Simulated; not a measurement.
Base system: InSb in the zinc blende structure (space group F-43m, No. 216; a = 6.519 Å). Axes: x, y, z lie along the cube axes.

The values are results of Kohn–Sham DFT with the PBEsol functional, run with PAW and 420 eV plane waves, spin-orbit coupling left out, not measurements.

Strains are applied to the cell and any free atomic positions relax.

One change was made to it. Results:

| quantity | base | after |
|---|---|---|
| shortest interatomic distance | 2.823 Å | 2.842 Å |
| pressure (mean of the normal stresses, compression positive) | 0.0 GPa | -0.8 GPa |
| energy relative to the base (free energy F) | 0 meV/atom | +2.6 meV/atom |

**Question.** What was done to the base?
A. uniaxial strain ε_zz = +3.00 %
B. uniaxial strain ε_zz = +0.50 %
C. uniaxial strain ε_zz = +2.50 %
D. uniaxial strain ε_zz = −0.50 %
E. uniaxial strain ε_zz = +2.00 %

**Answer.** E, uniaxial strain ε_zz = +2.00 %. For comparison, the energy relative to the base in the other runs: uniaxial strain ε_zz = +0.50 % gives +0.2 meV/atom; uniaxial strain ε_zz = −0.50 % gives +0.2 meV/atom; uniaxial strain ε_zz = +2.50 % gives +4.0 meV/atom; uniaxial strain ε_zz = +3.00 % gives +5.8 meV/atom.

No phonon test of stability was made. The final runs are not spin-polarised.
